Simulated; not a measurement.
For ZrGeTe (P4/nmm, No. 129, 6 atoms in the cell; start mp-3208), LDA (PAW) gives:

- equilibrium lattice constant a = 3.817 Å
- lattice parameter c = 8.491 Å
- cohesive energy = 5.98 eV/atom

**Question.** What does PBE (plane waves, PAW) give for the same quantities?

**Answer.** 
- lattice constant a: 3.781 Å (decreases by 0.9 %)
- lattice parameter c: 9.870 Å (grows by 16 %)
- cohesive energy: 4.91 eV/atom (shrinks by 1.07 eV/atom)

Changes are worked out from the printed values.

The jump in c is no ordinary volume change: from the same expanded start (23.88 Å³/atom), LDA pulled the layers together while PBE kept them apart. PBE may have another minimum at short c, which a single relaxation doesn't test, so the two cells need not be the same form of the crystal.

Unless a cell is named, each level is at its own relaxed cell (LDA 20.61, PBE 23.52 Å³/atom).

Levels without +SOC leave out spin–orbit coupling, which shifts energies and cells of such heavy elements.

Caveats: the relaxation could not lower the start's symmetry, so the cell can be a saddle point above a distorted one (LDA, PBE). The program's density-functional and Hartree–Fock values are scalar-relativistic unless marked +SOC, with PAW data made under PBE.

A start named mp-… is a Materials Project structure, which need not be a measured phase.
